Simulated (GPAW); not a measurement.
**Input and output of a self-consistent single point for AlCrGe (F222, 6 atoms in the cell) (GPAW)**

Level of theory: PBEsol, GPAW PAW datasets PBEsol (made by gpaw-setup) (plane waves; GPAW 25.7.0).

Input as run:

```python
from ase import Atoms
from ase.units import GPa
from gpaw import GPAW, PW

atoms = Atoms(['Al', 'Al', 'Cr', 'Cr', 'Ge', 'Ge'],
              cell=[[0.000000, 4.106625, 4.306510],
                    [2.382370, 0.000000, 4.306510],
                    [2.382370, 4.106625, 0.000000]],
              positions=[[1.191185, 0.639484, 2.153255],
                         [1.191185, 3.467141, 2.153255],
                         [3.573555, 6.159937, 6.459765],
                         [0.000000, 0.000000, 0.000000],
                         [2.382370, 5.497457, 4.306510],
                         [2.382370, 2.715793, 4.306510]],
              pbc=True)

calc = GPAW(mode=PW(850),
            xc='PBEsol',
            kpts=(5, 5, 5),
            occupations={'name': 'methfessel-paxton', 'width': 0.272, 'order': 1},
            nbands=-14,
            convergence={'density': 1e-05, 'energy': 1e-05},
            symmetry={'symmorphic': False, 'tolerance': 0.0005},
            maxiter=150,
            txt='-')

atoms.calc = calc

energy = atoms.get_potential_energy()
print('Energy (eV):', round(energy, 6))
forces = atoms.get_forces()
print('Forces (eV/Ang):')
print(forces.round(5))
stress = atoms.get_stress()
print('Stress (GPa, Voigt):', (stress / GPa).round(4))
```

Output (repeated stretches shortened):

```
Input parameters:
  convergence: {density: 1e-05,
                energy: 1e-05}
  kpts: [5 5 5]
  maxiter: 150
  mode: {ecut: 850.0,
         name: pw}
  nbands: -14
  occupations: {name: methfessel-paxton,
                order: 1,
                width: 0.272}
  symmetry: {symmorphic: False,
             tolerance: 0.0005}
  xc: PBEsol

species:
  Al:
    name: Aluminium
    Z: 13.0
    valence: 3
    core: 10
    charge: 0.0
    file: Al.PBEsol.gz

    # Using partial waves for Al as LCAO basis

  Cr:
    name: Chromium
    Z: 24.0
    valence: 6
    core: 18
    charge: 0.0
    file: Cr.PBEsol.gz

    # Using partial waves for Cr as LCAO basis

  Ge:
    name: Germanium
    Z: 32.0
    valence: 4
    core: 28
    charge: 0.0
    file: Ge.PBEsol.gz

    # Using partial waves for Ge as LCAO basis

Reference energy: -184398.023552  # eV

Spin-paired calculation

site-packages/gpaw/utilities/gpts.py:44: UserWarning: Initial realspace grid (42,35,32) inconsistent with symmetries.
site-packages/gpaw/utilities/gpts.py:71: UserWarning: Using symmetrized grid: (42,42,42).

  warnings.warn('Using symmetrized grid: ({},{},{}).\n'.format(*N_c))
Convergence criteria:
 Maximum [total energy] change in last 3 cyles: 1e-05 eV / valence electron
 Maximum integral of absolute [dens]ity change: 1e-05 electrons / valence electron
 Maximum integral of absolute [eigenst]ate change: 4e-08 eV^2 / valence electron
 Maximum number of scf [iter]ations: 150

Symmetries present (total): 4
Symmetries with fractional translations: 0
125 k-points: 5 x 5 x 5 Monkhorst-Pack grid
27 k-points in the irreducible part of the Brillouin zone
       k-points in crystal coordinates                weights
   0:     0.00000000    0.00000000    0.00000000          1/125
   1:     0.00000000    0.20000000    0.20000000          2/125
   2:     0.00000000    0.40000000    0.40000000          2/125
   [... 7 lines left out ...]
          ...
  26:     0.40000000    0.40000000    0.40000000          8/125

Wave functions: Plane wave expansion
  Cutoff energy: 850.000 eV
  Number of coefficients (min, max): 4724, 4766
  Pulay-stress correction: 0.000000 eV/Ang^3 (de/decut=0.000000)

Occupation numbers: Methfessel-Paxton:
  width: 0.2720  # eV
  order: 1

Eigensolver

Densities:
  Coarse grid: 42*42*42 grid
  Fine grid: 84*84*84 grid
  Total Charge: 0.000000

Density mixing:
  Method: separate
  Backend: pulay
  Linear mixing parameter: 0.05
  old densities: 5
  Damping of long wavelength oscillations: 50

Hamiltonian:
  XC and Coulomb potentials evaluated on a 84*84*84 grid
  External potential:
    NoExternalPotential

XC parameters: PBEsol with 2 nearest neighbor stencil

Number of atoms: 6
Number of atomic orbitals: 34
Number of bands in calculation: 27
Number of valence electrons: 26
Bands to converge: occupied

Density initialized from atomic densities
  27 bands from LCAO basis set

Atomic positions and initial magnetic moments

Positions:
   0 Al     1.191185    0.639484    2.153255    ( 0.0000,  0.0000,  0.0000)
   1 Al     1.191185    3.467141    2.153255    ( 0.0000,  0.0000,  0.0000)
   2 Cr     3.573555    6.159937    6.459765    ( 0.0000,  0.0000,  0.0000)
   3 Cr     0.000000    0.000000    0.000000    ( 0.0000,  0.0000,  0.0000)
   4 Ge     2.382370    5.497457    4.306510    ( 0.0000,  0.0000,  0.0000)
   5 Ge     2.382370    2.715793    4.306510    ( 0.0000,  0.0000,  0.0000)

Unit cell:
           periodic     x           y           z      points  spacing
  1. axis:    yes    0.000000    4.106625    4.306510    42     0.0885
  2. axis:    yes    2.382370    0.000000    4.306510    42     0.0885
  3. axis:    yes    2.382370    4.106625    0.000000    42     0.0885

  Lengths:   5.950664   4.921556   4.747637
  Angles:   75.941873  53.349287  50.708839

Effective grid spacing dv^(1/3) = 0.1044

     iter     time        total  log10-change:
                         energy   eigst   dens
iter:   1 --:--:--   -44.278373
iter:   2 --:--:--   -41.584395   -1.25  -0.78
iter:   3 --:--:--   -39.269476   -0.82  -0.86
iter:   4 --:--:--   -40.269828   -1.41  -1.01
iter:   5 --:--:--   -38.858237   -1.12  -1.00
iter:   6 --:--:--   -38.853431   -2.10  -1.53
iter:   7 --:--:--   -38.832997   -2.51  -1.69
iter:   8 --:--:--   -38.837522   -2.86  -1.98
iter:   9 --:--:--   -38.836644   -3.78  -2.16
iter:  10 --:--:--   -38.830091   -3.68  -2.20
iter:  11 --:--:--   -38.828389   -3.92  -2.34
iter:  12 --:--:--   -38.828259   -4.63  -2.71
iter:  13 --:--:--   -38.828257c  -5.31  -2.92
iter:  14 --:--:--   -38.828257c  -5.76  -2.96
iter:  15 --:--:--   -38.828265c  -5.89  -3.08
iter:  16 --:--:--   -38.828261c  -5.57  -3.13
iter:  17 --:--:--   -38.828257c  -6.38  -3.72
iter:  18 --:--:--   -38.828259c  -7.11  -3.87
iter:  19 --:--:--   -38.828258c  -7.64c -3.93
iter:  20 --:--:--   -38.828251c  -7.52c -3.96
iter:  21 --:--:--   -38.828247c  -7.58c -4.06
iter:  22 --:--:--   -38.828248c  -8.51c -4.37
iter:  23 --:--:--   -38.828249c  -8.65c -4.43
iter:  24 --:--:--   -38.828249c  -8.35c -4.61
iter:  25 --:--:--   -38.828249c  -9.75c -4.97
iter:  26 --:--:--   -38.828249c  -9.35c -5.00c

Converged after 26 iterations.

Dipole moment: (-2.368014, -4.081881, -4.280559) |e|*Ang

Energy contributions relative to reference atoms: (reference = -184398.023552)

Kinetic:         +3.850141
Potential:       -5.537242
External:        +0.000000
XC:             -37.466007
Entropy (-ST):   -0.050477
Local:           +0.358511
SIC:             +0.000000
--------------------------
Free energy:    -38.845075
Extrapolated:   -38.828249

Showing only first 2 kpts
 Kpt  Band  Eigenvalues  Occupancy
  0    11      7.89167    2.00000
  0    12      8.45172    2.00005
  0    13      9.59430   -0.04601
  0    14     11.08205   -0.00000

  1    11      8.86367    2.03662
  1    12      8.87429    2.04007
  1    13      9.40522    0.53786
  1    14     10.32641   -0.00000

Fermi level: 9.32755

No gap
No difference between direct/indirect transitions
Energy (eV): -38.828249

Forces in eV/Ang:
  0 Al   -0.00000    0.09883   -0.00000
  1 Al    0.00000   -0.09883   -0.00000
  2 Cr    0.00000    0.00000    0.00000
  3 Cr    0.00000    0.00000    0.00000
  4 Ge    0.00000    0.01947    0.00000
  5 Ge    0.00000   -0.01947    0.00000

Stress tensor:
     0.034645     0.000000     0.000000
     0.000000     0.034603     0.000000
     0.000000     0.000000     0.034257
Stress (GPa, Voigt): [5.5507 5.5441 5.4885 0.     0.     0.    ]
```

The run converged in 26 iterations. GPAW prints stress with tension positive.

The starting cell comes from a database of computed structures (which also holds hypothetical and non-ambient phases and stackings), without a prior relaxation at this level. Spin polarisation is off. With a pressure of about -6 GPa the cell is away from its equilibrium volume at this level.

Cost on one core of a shared machine: roughly 5 min.
